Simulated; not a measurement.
A set of cells, compared by their work function (top / bottom face where they differ).

Cell A: a slab of Li (bcc, Im-3m) cut along (110), 13 atoms, oblique cell of 3.44 × 2.98 Å (8.4 Å²), symmetry Cmmm, 29.0 Å thick under 16 Å of vacuum, in-plane vectors held at the crystal's; planes from bottom to top: Li × 13; all atoms within 0.5 Å of the crystal's sites, so no reconstruction; spin state with PBE: run without spin, k-point mesh 16×19×1.
```
CELL_PARAMETERS angstrom
      3.43758     0.00000     0.00000
      1.71879     2.43074     0.00000
      0.00000     0.00000    45.16887
ATOMIC_POSITIONS crystal
  Li 0.00000 0.00000 0.17889
  Li 0.50000 0.00000 0.23038
  Li 0.00000 0.00000 0.28416
  Li 0.50000 0.00000 0.33829
  Li 0.00000 0.00000 0.39226
  Li 0.50000 0.00000 0.44616
  Li 0.00000 0.00000 0.50000
  Li 0.50000 0.00000 0.55384
  Li 0.00000 0.00000 0.60774
  Li 0.50000 0.00000 0.66171
  Li 0.00000 0.00000 0.71584
  Li 0.50000 0.00000 0.76962
  Li 0.00000 0.00000 0.82111
```

Cell B: a slab of Li (bcc, Im-3m) cut along (100), 15 atoms, square cell of 3.44 Å (11.8 Å²), symmetry P4/mmm, 24.1 Å thick under 16 Å of vacuum, in-plane vectors held at the crystal's; planes from bottom to top: Li × 15; all atoms within 0.5 Å of the crystal's sites, so no reconstruction; spin state with PBE: run without spin, k-point mesh 13×13×1.
```xyz
15
Lattice="3.4376 0.0000 0.0000 0.0000 3.4376 0.0000 0.0000 0.0000 40.0631" Properties=species:S:1:pos:R:3 pbc="T T T"
Li     0.0000     0.0000     7.9639
Li     1.7188     1.7188     9.7577
Li     0.0000     0.0000    11.4289
Li     1.7188     1.7188    13.1494
Li     0.0000     0.0000    14.8833
Li     1.7188     1.7188    16.5912
Li     0.0000     0.0000    18.3131
Li     1.7188     1.7188    20.0315
Li     0.0000     0.0000    21.7500
Li     1.7188     1.7188    23.4719
Li     0.0000     0.0000    25.1798
Li     1.7188     1.7188    26.9137
Li     0.0000     0.0000    28.6341
Li     1.7188     1.7188    30.3054
Li     0.0000     0.0000    32.0992
```

Cell C: a slab of Li (bcc, Im-3m) cut along (111), 24 atoms, hexagonal cell of 4.86 Å (20.5 Å²), symmetry P-3m1, 22.9 Å thick under 16 Å of vacuum, in-plane vectors held at the crystal's; planes from bottom to top: Li × 24; all atoms within 0.5 Å of the crystal's sites, so no reconstruction; spin state with PBE: run without spin, k-point mesh 11×11×1.
```yaml
crystal:
  lattice:
    - [4.86148, 0.00000, 0.00000]
    - [2.43074, 4.21016, 0.00000]
    - [0.00000, 0.00000, 38.82394]
  atoms:
    - { symbol: Li, position: [0.33333, 0.33333, 0.20559] }
    - { symbol: Li, position: [0.66667, 0.66667, 0.23689] }
    - { symbol: Li, position: [0.00000, 0.00000, 0.25416] }
    - { symbol: Li, position: [0.33333, 0.33333, 0.28150] }
    - { symbol: Li, position: [0.66667, 0.66667, 0.31067] }
    - { symbol: Li, position: [0.00000, 0.00000, 0.33231] }
    - { symbol: Li, position: [0.33333, 0.33333, 0.35935] }
    - { symbol: Li, position: [0.66667, 0.66667, 0.38608] }
    - { symbol: Li, position: [0.00000, 0.00000, 0.40962] }
    - { symbol: Li, position: [0.33333, 0.33333, 0.43651] }
    - { symbol: Li, position: [0.66667, 0.66667, 0.46192] }
    - { symbol: Li, position: [0.00000, 0.00000, 0.48666] }
    - { symbol: Li, position: [0.33333, 0.33333, 0.51334] }
    - { symbol: Li, position: [0.66667, 0.66667, 0.53808] }
    - { symbol: Li, position: [0.00000, 0.00000, 0.56349] }
    - { symbol: Li, position: [0.33333, 0.33333, 0.59038] }
    - { symbol: Li, position: [0.66667, 0.66667, 0.61392] }
    - { symbol: Li, position: [0.00000, 0.00000, 0.64065] }
    - { symbol: Li, position: [0.33333, 0.33333, 0.66769] }
    - { symbol: Li, position: [0.66667, 0.66667, 0.68933] }
    - { symbol: Li, position: [0.00000, 0.00000, 0.71850] }
    - { symbol: Li, position: [0.33333, 0.33333, 0.74584] }
    - { symbol: Li, position: [0.66667, 0.66667, 0.76311] }
    - { symbol: Li, position: [0.00000, 0.00000, 0.79441] }
```

Computed with an electronic-structure code (plane waves, PAW), the program's default PAW set, cutoff 420 eV, 500 eV for r2SCAN. The structures are at rest with PBE, within the held lattices; other levels are single points on them. Neutral cells; Fermi-Dirac smearing of at most 0.10 eV in the solids, energies taken to zero width. The lattices are those relaxed with PBE, so at other levels the solids can be strained, which adds to the spread. Larger cells are relaxed from a start prepared with the learned potential CHGNet till forces fall under 0.03 eV/Å, which some starts already meet. Cells are local rest points, mostly with their start's symmetry. No correction for cell size. A dispersion term ran beside these levels; it doesn't touch the electrons. Vacuum level less Fermi level; the slabs are metallic.

**Question.** Predict the work function (top / bottom face where they differ) (eV) of each cell with r2SCAN.

**Answer.** 
```json
[
 {"cell": "A", "r2SCAN": "3.24"},
 {"cell": "B", "r2SCAN": "3.00"},
 {"cell": "C", "r2SCAN": "2.85"}
]
```

With r2SCAN the top face's value is lowest for C and highest for A.

**Question.** How do the other levels compare?

**Answer.** 
```json
[
 {"system": "A", "PBE": "3.24"},
 {"system": "B", "PBE": "3.02"},
 {"system": "C", "PBE": "2.86"}
]
```

With PBE the top face's value is lowest for C and highest for A.

The program is a first-principles code.
